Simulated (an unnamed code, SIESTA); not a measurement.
**Te2Mo (P6_3/mmc, 6 atoms in the cell) computed with different codes at matched settings**

Self-consistent single point.

```
CELL_PARAMETERS angstrom
      3.50111     0.00000     0.00000
     -1.75056     3.03205     0.00000
      0.00000     0.00000    14.38265
ATOMIC_POSITIONS crystal
  Te 0.33333 0.66667 0.62782
  Te 0.66667 0.33333 0.37218
  Te 0.66667 0.33333 0.12782
  Te 0.33333 0.66667 0.87218
  Mo 0.33333 0.66667 0.25000
  Mo 0.66667 0.33333 0.75000
```

Shared settings, as the unnamed code writes them: kpoints.mp_grid.grid = 6 6 2; magnetization.spin_orbit = true; scf.occupations.method = fixed. Potentials and cutoffs stand in the table.

```csv
code,model,pressure (GPa),largest force (eV/Å),gap on the mesh (eV),cutoff
unnamed code,"PBE with spin-orbit coupling, PAW files",6.47,1.034,0.942,420 eV
SIESTA,"GGA PBE with spin-orbit coupling, numerical atomic orbitals DZP, PseudoDojo PBE fully relativistic norm-conserving potentials (rewritten from UPF to PSML)",–,1.585,0.934,grid 300 Ry
```

A dash marks a value that a program does not give, or that is left out as unsure.

Gaps are read on the mesh.

The spread over the programs that give each value: gap on the mesh within 0.008 eV.

SIESTA uses small atom-centred bases, whose incompleteness enters pressures, forces and empty levels differently from a plane-wave cutoff.

The starting cell comes from a database of computed structures (which also holds hypothetical and non-ambient phases and stackings), without a prior relaxation at this level. Its lattice was rescaled by a random factor within 2.5 % of one.

Left out of this page: Elk (with a known weakness of the program).

Keys are those of the unnamed code.
